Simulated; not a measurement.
A (10,0) silicon nanotube, off equilibrium:

```
CELL_PARAMETERS angstrom
     24.00000     0.00000     0.00000
      0.00000    24.00000     0.00000
      0.00000     0.00000     6.70304
ATOMIC_POSITIONS crystal
  Si 0.74747 0.50000 0.66667
  Si 0.75279 0.58214 0.83333
  Si 0.76580 0.50000 0.33333
  Si 0.70021 0.64546 0.66667
  Si 0.65624 0.71504 0.83333
  Si 0.73536 0.57647 0.16667
  Si 0.71504 0.65624 0.33333
  Si 0.57647 0.73536 0.66667
  Si 0.50000 0.76580 0.83333
  Si 0.64546 0.70021 0.16667
  Si 0.58214 0.75279 0.33333
  Si 0.42353 0.73536 0.66667
  Si 0.34376 0.71504 0.83333
  Si 0.50000 0.74747 0.16667
  Si 0.41786 0.75279 0.33333
  Si 0.29979 0.64546 0.66667
  Si 0.24721 0.58214 0.83333
  Si 0.35454 0.70021 0.16667
  Si 0.28496 0.65624 0.33333
  Si 0.25253 0.50000 0.66667
  Si 0.24721 0.41786 0.83333
  Si 0.26464 0.57647 0.16667
  Si 0.23420 0.50000 0.33333
  Si 0.29979 0.35454 0.66667
  Si 0.34376 0.28496 0.83333
  Si 0.26464 0.42353 0.16667
  Si 0.28496 0.34376 0.33333
  Si 0.42353 0.26464 0.66667
  Si 0.50000 0.23420 0.83333
  Si 0.35454 0.29979 0.16667
  Si 0.41786 0.24721 0.33333
  Si 0.57647 0.26464 0.66667
  Si 0.65624 0.28496 0.83333
  Si 0.50000 0.25253 0.16667
  Si 0.58214 0.24721 0.33333
  Si 0.70021 0.35454 0.66667
  Si 0.75279 0.41786 0.83333
  Si 0.64546 0.29979 0.16667
  Si 0.71504 0.34376 0.33333
  Si 0.73536 0.42353 0.16667
```

Method: PBE (plane waves to 420 eV, PAW). Mesh 1×1×12. No spin polarisation. Isolated but for its images some 11 Å away. A hypothetical model, rolled from the flat sheet. Fermi–Dirac width 0.05 eV.

**Question.** What forces act on the atoms (eV/Å, in the order given)?

**Answer.** 
| atom | Fx | Fy | Fz |
|---|---|---|---|
| Si1 | -0.128 | 0.000 | -0.055 |
| Si2 | 0.178 | 0.058 | 0.055 |
| Si3 | 0.187 | 0.000 | 0.055 |
| Si4 | -0.104 | -0.075 | -0.055 |
| Si5 | 0.110 | 0.152 | 0.055 |
| Si6 | -0.122 | -0.040 | -0.055 |
| Si7 | 0.152 | 0.110 | 0.055 |
| Si8 | -0.040 | -0.122 | -0.055 |
| Si9 | 0.000 | 0.187 | 0.055 |
| Si10 | -0.075 | -0.104 | -0.055 |
| Si11 | 0.058 | 0.178 | 0.055 |
| Si12 | 0.040 | -0.122 | -0.055 |
| Si13 | -0.110 | 0.152 | 0.055 |
| Si14 | 0.000 | -0.128 | -0.055 |
| Si15 | -0.058 | 0.178 | 0.055 |
| Si16 | 0.104 | -0.075 | -0.055 |
| Si17 | -0.178 | 0.058 | 0.055 |
| Si18 | 0.075 | -0.104 | -0.055 |
| Si19 | -0.152 | 0.110 | 0.055 |
| Si20 | 0.128 | 0.000 | -0.055 |
| Si21 | -0.178 | -0.058 | 0.055 |
| Si22 | 0.122 | -0.040 | -0.055 |
| Si23 | -0.187 | 0.000 | 0.055 |
| Si24 | 0.104 | 0.075 | -0.055 |
| Si25 | -0.110 | -0.152 | 0.055 |
| Si26 | 0.122 | 0.040 | -0.055 |
| Si27 | -0.152 | -0.110 | 0.055 |
| Si28 | 0.040 | 0.122 | -0.055 |
| Si29 | 0.000 | -0.187 | 0.055 |
| Si30 | 0.075 | 0.104 | -0.055 |
| Si31 | -0.058 | -0.178 | 0.055 |
| Si32 | -0.040 | 0.122 | -0.055 |
| Si33 | 0.110 | -0.152 | 0.055 |
| Si34 | 0.000 | 0.128 | -0.055 |
| Si35 | 0.058 | -0.178 | 0.055 |
| Si36 | -0.104 | 0.075 | -0.055 |
| Si37 | 0.178 | -0.058 | 0.055 |
| Si38 | -0.075 | 0.104 | -0.055 |
| Si39 | 0.152 | -0.110 | 0.055 |
| Si40 | -0.122 | 0.040 | -0.055 |
